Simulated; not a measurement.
Base system: GeTe (space group R3m, No. 160).

```xyz
2
Lattice="2.1133 1.2201 3.6399 -2.1133 1.2201 3.6399 0.0000 -2.4402 3.6399" Properties=species:S:1:pos:R:3 pbc="T T T"
Ge     0.0000     0.0000     2.5578
Te     0.0000     0.0000     8.3620
```

Cartesian axes are those of the cell as printed.

(Cell as relaxed with PBE.)

Levels (PAW): PBE (420 eV, scalar-relativistic without spin-orbit coupling); r2SCAN (500 eV, no SOC).

Each level relaxes its own structure.

| base | PBE | r2SCAN |
|---|---|---|
| volume per atom | 28.16 Å³ | 27.99 Å³ |
| lattice parameter a (hexagonal cell) | 4.227 Å | 4.187 Å |

It is then changed as follows: strain tensor (xx, yy, zz, yz, xz, xy) = (−1.94, −0.55, +0.84, −1.76, +0.03, +1.32) %; the atoms relax in the strained cell.

| quantity | PBE | r2SCAN |
|---|---|---|
| stress (xx, yy, zz, yz, xz, xy; compression positive) | (1.17, 1.53, 0.28, 0.76, 0.30, -0.86) GPa | (1.21, 1.66, 0.33, 0.78, 0.36, -0.93) GPa |
| energy relative to the base (free energy F) | +6.8 meV/atom | +7.1 meV/atom |
| largest internal atomic displacement | 0.037 Å | 0.033 Å |
| shortest interatomic distance | 2.812 Å | 2.774 Å |

PBE's shortest interatomic distance lies 0.038 Å above r2SCAN's (1.4 %). Neither level is exact; r2SCAN is the comparison here, not a measurement.

Stability against distortions was not tested. No dispersion term is included. GeTe in this phase is a distorted rock salt, with three shorter and three longer Ge–Te bonds per atom, not a van der Waals layered crystal.
